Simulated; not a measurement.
Consider interstitial Al in monoclinic ZrO2, charge state +3. The step: a concerted move, in which Al travels most (a rearrangement that moves the defect's centre by under 1 Å); the atom moves 0.78 Å along (0.12, -0.08, 0.04) of the unit cell; the moving atom starts with neighbours O at 1.80, O at 1.84, 3 O at 1.89 Å and ends with O at 1.80, O at 1.84, 3 O at 1.89 Å. A PBE band (plane-wave PAW, the Γ point alone, 96 host sites, 22 SCF runs with any check of the saddle's order, static, no finite-size correction) gives a forward barrier of 0.26 eV. The saddle point's order was not checked, and it lies on a symmetry element of the cell, where a band can be held. The charge state is imposed; whether it is stable for some Fermi level was not computed. Sites that were not tried may lie lower.

Single points at the band's start and saddle point can refine it. Rough cost of one point, in units of the band's mean SCF on the same machine:

| Level | Cost of one point |
|---|---|
| PBE, a 2×2×2 k-point mesh shifted by half a step | about 8 |
| r2SCAN at 500 eV, the Γ point alone | about 2 |

Which of these move the barrier by more than 0.1 eV, and how far does each move it?

Not one does. PBE, a 2×2×2 k-point mesh shifted by half a step: -0.01 eV; r2SCAN at 500 eV, the Γ point alone: +0.05 eV. Each functional is compared with PBE at the same k-points.

The program is a first-principles code.
